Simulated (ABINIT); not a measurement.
ABINIT run on a sheet of ZrSe₂ (3 atoms in the cell): self-consistent single point.

Level of theory: PBEsol, PAW (JTH v2.0 PBE PAW, files made for PBE) (plane waves; ABINIT).

```yaml
crystal:
  lattice:
    - [3.81260, 0.00000, 0.00000]
    - [-1.90630, 3.30181, 0.00000]
    - [0.00000, 0.00000, 17.09987]
  atoms:
    - { symbol: Zr, position: [0.99352, 0.98987, 0.50139] }
    - { symbol: Se, position: [0.34090, 0.67284, 0.58953] }
    - { symbol: Se, position: [0.66558, 0.33729, 0.40908] }
```

Reference input (self-consistent single point, DFT, PBEsol, plane waves, PAW (JTH v2.0 PBE PAW, files made for PBE)): pseudos = [Zr.GGA_PBE-JTH.xml, Se.GGA_PBE-JTH.xml]; ecut = 20 Ha; pawecutdg = 40 Ha; pawxcdev = 0; ixc = -116133; occopt = 6; tsmear = 0.2 eV; ngkpt = 4 4 1; nshiftk = 1; shiftk = 0 0 0; potentials = JTH v2.0 PBE PAW; nband = 17. This run's input differs from it in these lines:

```diff
@@ -17,3 +17,3 @@
 ecut 20
-pawecutdg 40
+pawecutdg 25
 pawxcdev 0
```

Output (repeated stretches shortened):

```
--- !BeginCycle
solver: {iscf: 17, nstep: 50, nline: 4, wfoptalg: 10, }
tolerances: {toldfe: 1.00E-09, }
...

     iter   Etot(hartree)      deltaE(h)  residm     nres2
 ETOT  1  -66.794061750931    -6.679E+01 6.256E-02 5.879E+00
 ETOT  2  -66.812501214379    -1.844E-02 5.897E-03 9.554E-01
 ETOT  3  -66.808764015633     3.737E-03 6.469E-04 1.371E-01
 ETOT  4  -66.808503811877     2.602E-04 1.626E-03 6.380E-03
 ETOT  5  -66.808384319776     1.195E-04 2.367E-04 1.563E-03
   [... 13 lines left out ...]
 ETOT 19  -66.808286710440    -6.011E-09 1.944E-06 1.396E-09
 ETOT 20  -66.808286711552    -1.112E-09 5.090E-06 7.502E-10
 ETOT 21  -66.808286712435    -8.836E-10 1.242E-06 4.624E-10
 ETOT 22  -66.808286712961    -5.255E-10 3.230E-06 2.855E-10
 At SCF step   22, etot is converged :
  for the second time, diff in etot=  5.255E-10 < toldfe=  1.000E-09

 Cartesian components of stress tensor (hartree/bohr^3)
  sigma(1 1)=  1.48512656E-05  sigma(3 2)=  2.99287248E-06
  sigma(2 2)=  1.91168705E-05  sigma(3 1)=  7.26627757E-06
  sigma(3 3)= -1.38189970E-06  sigma(2 1)= -2.75479540E-06

 ----iterations are completed or convergence reached----

 reduced coordinates (array xred) for    3 atoms
      -0.006480000000     -0.010133000000      0.501393000000
       0.340904000000      0.672841000000      0.589529000000
       0.665576000000      0.337292000000      0.409079000000
 cartesian forces (eV/Angstrom) at end:
    1      0.02108085283748    -0.04145657627584    -0.47894599147063
    2     -0.10131085251503    -0.01684677855868     0.24589517206378
   [... lines left out ...]
 Fermi (or HOMO) energy (hartree) =  -0.08123   Average Vxc (hartree)=  -0.15496
   [... lines left out ...]
'-kT*entropy'       :  1.46938392459739E-04
total_energy        : -6.68082866899827E+01
total_energy_eV     : -1.81794593415005E+03
...

-Cartesian components of stress tensor (GPa)         [Pressure= -3.1957E-01 GPa]
- sigma(1 1)=  4.36939246E-01  sigma(3 2)=  8.80533335E-02
- sigma(2 2)=  5.62437652E-01  sigma(3 1)=  2.13781231E-01
- sigma(3 3)= -4.06568860E-02  sigma(2 1)= -8.10488652E-02

 Calculation completed.
```

The run converged in 22 iterations. Against the reference run the free energy drops by 4.5 meV/atom, the largest force moves little (0.480 to 0.481 eV/Å) and the gap on the mesh stays at 0.535 eV.

The starting cell was generated: these elements placed on a structure prototype, without a prior relaxation; it need not be a known phase or ordering of this composition. Its atoms were displaced at random. The potentials were made for another functional than the one used.

Cost on one core of a shared machine: roughly 50 s.
